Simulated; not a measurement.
Structure of amorphous Sn$_{12}$As$_{12}$Te$_{36}$ (periodic cell):

```xyz
60
Lattice="11.8689 -0.5684 0.5731 -0.5684 11.0820 0.7177 0.5731 0.7177 13.4716" Properties=species:S:1:pos:R:3 pbc="T T T"
Sn     5.2972     1.5843     2.4709
Sn     9.3353     0.4010     1.4008
Sn     5.0367     5.8339     7.6376
Sn     7.8443     6.4989     4.3557
Sn     3.7645     9.0132     5.5987
Sn     7.6641     0.6503     7.3056
Sn     0.3188     5.1345    10.1951
Sn     8.0252     4.9570    13.8226
Sn    11.1267    10.6235    10.3630
Sn     5.4347     8.1249    11.9319
Sn    11.4169     7.2534     7.7771
Sn     1.7174     4.2296     5.0410
As     2.3110     8.4796     1.4291
As     5.6909     9.2571     1.5737
As     3.7053     9.9500     2.9457
As    10.7769     6.5062     1.5740
As     2.3551     8.2735     9.5259
As    11.6902     0.0123     5.5500
As     7.5285     9.2249     3.2715
As     0.9435     8.3159    12.4470
As    10.6494     4.1843     2.7417
As     9.5237     2.7858     6.8336
As     2.0797    10.4034    10.9895
As     3.1957     3.0285     8.4063
Te     6.3121     3.1790     6.2221
Te     9.9537     1.5825     4.0875
Te     3.7382    10.8893    13.0199
Te    10.9835     7.4718    11.1376
Te     8.6611     9.2652     9.0443
Te     9.5278     8.8626     6.0172
Te     4.7941     6.3396     4.6742
Te     7.9213     6.2731     7.3695
Te     6.9132     1.3749    10.1427
Te     3.8726     1.8572     5.1230
Te     1.6456     2.4698    10.4826
Te     4.4462     0.6228     8.5373
Te     1.7107     0.8167     3.1204
Te     2.6890     6.3577    11.6924
Te     1.1182     7.4928     4.3612
Te     9.3824     4.2754     9.1176
Te     7.5230     1.8838    13.4819
Te     1.8867     5.8484     7.6822
Te    11.9410     1.9966     7.6585
Te     7.4136     5.9559    11.1395
Te     2.0763     3.1837    13.6564
Te     1.2629    10.2291     7.5700
Te     4.9721     4.2395    10.1186
Te     7.3150     3.6370     3.3054
Te    -0.2398     9.3633     2.3571
Te     8.9122     7.8534    14.3023
Te     9.8222     1.9910    10.8941
Te     7.7780    10.0173    11.8106
Te    11.2856    10.9229    13.9148
Te     4.9521     8.5064     8.8776
Te     6.2780    10.6892     5.1466
Te     1.4315     4.8060     1.9025
Te    10.7535     5.0700     5.5134
Te    10.8564     3.9786    13.5769
Te     4.8996     6.6721     1.4866
Te     4.7663     4.1089    13.8255
```

Level of theory: PBE-D3(BJ), scalar-relativistic without spin-orbit coupling, PAW (unnamed code default set, large-core Te) (plane waves to 420 eV).

A CHGNet melt-quench gave the starting glass, which DFT then relaxed. The hot cell started wider than the set density and was brought back towards it in steps. It is the lowest in DFT energy of 3 quenches. It is a model cell: composition and starting density were chosen by hand, and all elements were melted together. The geometry includes D3(BJ) dispersion. Its density started from a set value of 6.00 and ended at 6.54 g/cm³. Cooling (nominally 99 K/ps over its main leg) ran many orders faster than in experiment, which tends to leave more defects and strain. One small periodic cell is one sample of the glass; other quenches scatter about these values. Volume and shape were free in the relaxation. Stress components on the final sampling reach 0.6 GPa. On a 2×2×2 Γ-centred mesh force components of up to 0.25 eV/Å stay, since the relaxation ran on one k-point at (1/4, 1/4, 1/4).

Bonds are counted up to Sn-Sn 3.34 Å, Sn-As 3.06 Å, Sn-Te 3.42 Å, As-As 2.92 Å, As-Te 3.14 Å, Te-Te 3.31 Å.

### Question
Give the coordination numbers, mean bond lengths and angles.

### Answer

The mean coordination of Sn is 5.58 (5 with 5, 7 with 6) and the mean coordination of As comes out as 4.08 (3 with 3, 5 with 4, 4 with 5). The mean coordination of Te comes out as 3.67 (3 with 2, 12 with 3, 15 with 4, 6 with 5). The mean Sn-Te bond is 3.118 Å (spread 0.133 Å, 62 counted) and the mean Te-Te bond is 3.070 Å (spread 0.122 Å, 20 counted). The mean As-Te bond comes out as 2.796 Å (spread 0.138 Å, 30 counted) and the mean As-As bond comes out as 2.584 Å (spread 0.091 Å, 7 counted). The bond angle at Sn comes out as mean 103.8°, spread 30.7° and the bond angle at As is mean 105.9°, spread 24.8°. The bond angle at Te is mean 104.1°, spread 27.1°.
